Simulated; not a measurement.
Start of a relaxation of Hf-slab on WSe2 (a run towards one local minimum of the spacing) (WSe2 trigonal-prismatic (1H); with Se of the lower layer towards Hf of the upper; layers strained to one cell):

```xyz
21
Lattice="5.6906 0.0000 0.0000 -2.8453 4.9282 0.0000 0.0000 0.0000 31.7600" Properties=species:S:1:pos:R:3 pbc="T T T"
Se    -0.9484     4.9282     9.0000
Se     1.8969     3.2855     9.0000
Se    -0.9484     1.6427     9.0000
W      0.9484     1.6427    10.6800
W      0.9484     4.9282    10.6800
W     -1.8969     3.2855    10.6800
Se    -0.9484     4.9282    12.3600
Se     1.8969     3.2855    12.3600
Se    -0.9484     1.6427    12.3600
Hf     1.8969     3.2855    15.2600
Hf     4.7422     1.6427    15.2600
Hf    -0.9484     4.9282    15.2600
Hf     3.7937     0.0000    17.7600
Hf     3.7937     3.2855    17.7600
Hf     0.9484     1.6427    17.7600
Hf     1.8969     3.2855    20.2600
Hf     4.7422     1.6427    20.2600
Hf    -0.9484     4.9282    20.2600
Hf     3.7937     0.0000    22.7600
Hf     3.7937     3.2855    22.7600
Hf     0.9484     1.6427    22.7600
```

Method: PBE+D3(BJ) (plane waves to 420 eV, PAW). Scalar-relativistic, without spin–orbit coupling. Its k-point mesh 9×9×1, Fermi–Dirac width 0.05 eV. A dipole correction is on.

Held fixed: the whole cell; x and y of atoms 16, 17, 18, 19, 20, 21 are held; free forces relaxed under 0.012 eV/Å.

What does it relax into, and how much energy is released?

The energy falls by 0.506 eV, and the end has space group P3m1, which the start had and the run cannot lower; the largest move of an atom within the cell is 0.245 Å (Hf21).

```xyz
21
Lattice="5.6906 0.0000 0.0000 -2.8453 4.9282 0.0000 0.0000 0.0000 31.7600" Properties=species:S:1:pos:R:3 pbc="T T T"
Se    -0.9484     4.9282     9.1233
Se     1.8969     3.2855     9.1233
Se    -0.9484     1.6427     9.1233
W      0.9484     1.6427    10.8059
W      0.9484     4.9282    10.8059
W     -1.8969     3.2855    10.8059
Se    -0.9484     4.9282    12.5139
Se     1.8969     3.2855    12.5139
Se    -0.9484     1.6427    12.5139
Hf     1.8969     3.2855    15.2803
Hf     4.7422     1.6427    15.2803
Hf    -0.9484     4.9282    15.2803
Hf     3.7937     0.0000    17.6376
Hf     3.7937     3.2855    17.6376
Hf     0.9484     1.6427    17.6376
Hf     1.8969     3.2855    20.2041
Hf     4.7422     1.6427    20.2041
Hf    -0.9484     4.9282    20.2041
Hf     3.7937     0.0000    22.5149
Hf     3.7937     3.2855    22.5149
Hf     0.9484     1.6427    22.5149
```
